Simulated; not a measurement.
Start from BAs in the zinc blende structure (space group F-43m, No. 216; a = 4.809 Å). Axes: x, y, z lie along the cube axes.

Structures relaxed with Kohn–Sham DFT with the PBE functional, run with PAW and 420 eV plane waves, no SOC.

Base:

Simulated powder pattern, Cu Kα1, λ = 1.54056 Å (kinematic, ideal powder, no thermal factors, no anomalous dispersion; the 8 strongest lines at most, above 2 %, up to 2θ = 90°):

```json
[
 {"2θ (°)": "32.21", "I/Imax (%)": "100", "hkl": "(111)"},
 {"2θ (°)": "37.37", "I/Imax (%)": "40", "hkl": "(200)"},
 {"2θ (°)": "53.87", "I/Imax (%)": "40", "hkl": "(220)"},
 {"2θ (°)": "64.17", "I/Imax (%)": "40", "hkl": "(311)"},
 {"2θ (°)": "67.40", "I/Imax (%)": "9.6", "hkl": "(222)"},
 {"2θ (°)": "79.68", "I/Imax (%)": "6.3", "hkl": "(400)"},
 {"2θ (°)": "88.56", "I/Imax (%)": "17", "hkl": "(331)"}
]
```

After one change:

Simulated powder pattern, Cu Kα1, λ = 1.54056 Å (kinematic, ideal powder, no thermal factors, no anomalous dispersion; the 8 strongest lines at most, above 2 %, up to 2θ = 90°):

```json
[
 {"2θ (°)": "32.56", "I/Imax (%)": "100"},
 {"2θ (°)": "37.37", "I/Imax (%)": "27"},
 {"2θ (°)": "38.57", "I/Imax (%)": "13"},
 {"2θ (°)": "53.87", "I/Imax (%)": "14"},
 {"2θ (°)": "54.78", "I/Imax (%)": "26"},
 {"2θ (°)": "64.38", "I/Imax (%)": "27"},
 {"2θ (°)": "66.01", "I/Imax (%)": "13"},
 {"2θ (°)": "68.20", "I/Imax (%)": "9.5"}
]
```

### Question
Name the change that was made.
A. uniaxial strain ε_zz = +3.00 %
B. uniaxial strain ε_zz = −3.00 %
C. uniaxial strain ε_zz = −2.00 %
D. uniaxial strain ε_zz = +1.00 %

### Answer
B, uniaxial strain ε_zz = −3.00 %. Its volume per atom is 13.49 Å³ against 13.90 Å³, and its space group is I-4m2 (No. 119).

No phonon test of stability was made.
